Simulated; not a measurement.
Cubic perovskite TlCdF3, treated with PBE0 (PAW).

The input as run:

Input:
```yaml
crystal:
  lattice:
    - [4.5162281954, 0.0, 0.0]
    - [0.0, 4.5162281954, 0.0]
    - [0.0, 0.0, 4.5162281954]
  atoms:
    - { symbol: Tl, position: [0.0, 0.0, 0.0] }
    - { symbol: Cd, position: [0.5, 0.5, 0.5] }
    - { symbol: F, position: [0.5, 0.0, 0.5] }
    - { symbol: F, position: [0.0, 0.5, 0.5] }
    - { symbol: F, position: [0.5, 0.5, 0.0] }
basis:
  ecutwfc: 460
  ecutrho_ratio: 4
  xc_grid: 2
kpoints:
  mp_grid: { grid: [6, 6, 6] }
hamiltonian:
  xc: pbe0
  dispersion: none
  pseudopotentials: { kind: paw }
scf:
  occupations: { method: fermi_dirac, width: 0.01 }
  convergence: { dr2_threshold: 0.0000000005 }
output:
  forces: true
  stress: true
  eigenvalues: true
```

Problem. How many irreducible k-points, plane waves at Γ does the program set up, and what pressure does the run end with?

Solution. 20 irreducible k-points, 2103 plane waves at Γ; P = -2.65 GPa, so the cell is stretched and would shrink at this level.

Output (set-up and result lines):

```
WARN output.stress: scf.exx.energy_threshold = 1e-6 eV is looser than the 5e-8 eV advised for a stress under a hybrid functional (1e-8 eV for each atom of the …
Crystal: 5 atoms, lattice volume = 92.114 Å³
Basis set: ecut = 460 eV, 2103 PW (Γ), exchange–correlation on 64×64×64 points (8 copies of the dense FFT grid, shifted against one another)
Bands: 33, of which v1, the nominal top of the filled ones, is band 27 counted from 1 (26 counted from 0)
Symmetry: 48 space group operations
Space group: Pm-3m (ITA 221), of the structure as read, at distance tolerance 4.5e-5 Å
k-points: 20 of 216
Functional: x = pbe(κ = 0.804, μ = 0.2195149727645171), c = pbe(β = 0.06672455060314922), warm-up for x = 0.75 pbe(κ = 0.804, μ = 0.2195149727645171) + 0.25 exact, c = pbe(β = 0.06672455060314922)
SCF iter   1: F=—  HF=-22125.484961 eV  |F-HF|=—  |Δ(HF+E_count)|=         —  Δρ=1.43e-3  dr2=1.22e-3
SCF iter   2: F=-22125.485350 eV  HF=-22125.485177 eV  |F-HF|=1.73e-4  |Δ(HF+E_count)|=   2.16e-4  Δρ=5.78e-4  dr2=1.25e-4
Crystal: 5 atoms, lattice volume = 92.114 Å³
Initial density: handed on by an earlier stage of this run
Functional: x = 0.75 pbe(κ = 0.804, μ = 0.2195149727645171) + 0.25 exact, c = pbe(β = 0.06672455060314922)
  ...
Crystal: 5 atoms, lattice volume = 92.114 Å³
SCF iter   5: F=—  HF=-22128.733801 eV  |F-HF|=—  |Δ(HF+E_count)|=   1.02e-8  Δρ=1.92e-6  dr2=1.41e-9
SCF iter   6: F=-22128.733801 eV  HF=-22128.733801 eV  |F-HF|=7.28e-12  |Δ(HF+E_count)|=  5.60e-10  Δρ=2.82e-7  dr2=9.49e-11
SCF 3 converged in 6 iterations: F = -22128.733801 eV  dr2 = 9.49e-11
Free energy (F): -22128.733802 eV
Internal energy: -22128.733802 eV  (E = F + TS)
E sigma→0 (E₀):  -22128.733802 eV
Fermi energy:    5.631270 eV
--- Forces (eV/Å), atoms counted from 1 ---
  atom   1  Tl    -0.00000000     0.00000000     0.00000000
  atom   2  Cd    -0.00000000    -0.00000000    -0.00000000
  atom   3  F     -0.00000000    -0.00000000    -0.00000000
  atom   4  F      0.00000000     0.00000000     0.00000000
  atom   5  F      0.00000000    -0.00000000    -0.00000000
--- Stress (GPa, compression-positive) ---
       -2.654543       0.000000       0.000000
        0.000000      -2.654543       0.000000
        0.000000       0.000000      -2.654543
  P = ⅓ Tr σ = -2.6545 GPa (-26.545 kbar)
```

The cell is one volume of an energy–volume scan, off the minimum.

The PAW data were made under PBE.

Note: this is a single point on the ideal cubic structure, with no relaxation, so a distorted structure could lie lower in energy. Note: the volume lies 8 % above that of the published cell.
